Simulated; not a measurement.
Cost and result by functional for the surface energy of the (11-21) surface of hcp Cd in its 1x1 cell, outermost plane spacing 0.73 Å in the ideal cut, in the program (plane waves, PAW). Single points on the PBE structure, on one kind of machine; costs are rough ratios of the slab run's core time (references not counted) to the cheapest single point. r2SCAN's cost holds its higher cutoff (500 against 420 eV). Differences are taken against r2SCAN for comparison alone: no measured value is at hand, so the table doesn't rank accuracy.

Slab: 15 atoms, 10.3 Å thick at the start (thin: gaps and levels are the slab's own); k 8x7x1, smearing 0.1 eV, dipole-corrected; all atoms relaxed; no symmetry held; no spin, no spin-orbit, no U. These notes are the PBE run's.

```tsv
functional	relative cost	surface energy (J/m²)	less r2SCAN (J/m²)
LDA	1	0.86	0.15
PBEsol	1	0.76	0.05
RPBE	1	0.35	-0.36
r2SCAN	2	0.71	0.00
PBE (the relaxed run's value)	–	0.52	-0.19
```

The values span 0.51 J/m², while the single points' costs differ by a factor of roughly 2. Differences are of unrounded values.

The program is a first-principles code.
